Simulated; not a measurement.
BeS, response to strain

The reference is BeS in the zinc blende structure (space group F-43m, No. 216; a = 4.876 Å). Axes: x, y, z lie along the cube axes.

Strains are applied to the cell and any free atomic positions relax; under biaxial strain the out-of-plane vector relaxes too.

All numbers come from an electronic-structure code, PBE, PAW, cutoff 420 eV, without spin-orbit coupling.

Candidates:
(a) biaxial strain +2.08 %, plane normal [111], relaxed out of plane
(b) biaxial strain +0.83 %, plane normal [111], relaxed out of plane
(c) biaxial strain −2.50 %, plane normal [111], relaxed out of plane
(d) biaxial strain +1.67 %, plane normal [111], relaxed out of plane

Problem. Order them by out-of-plane strain, highest first.

Solution. (c) biaxial strain −2.50 %, plane normal [111], relaxed out of plane (+0.97 %), (b) biaxial strain +0.83 %, plane normal [111], relaxed out of plane (-0.31 %), (d) biaxial strain +1.67 %, plane normal [111], relaxed out of plane (-0.61 %), (a) biaxial strain +2.08 %, plane normal [111], relaxed out of plane (-0.76 %)

No phonon test of stability was made.
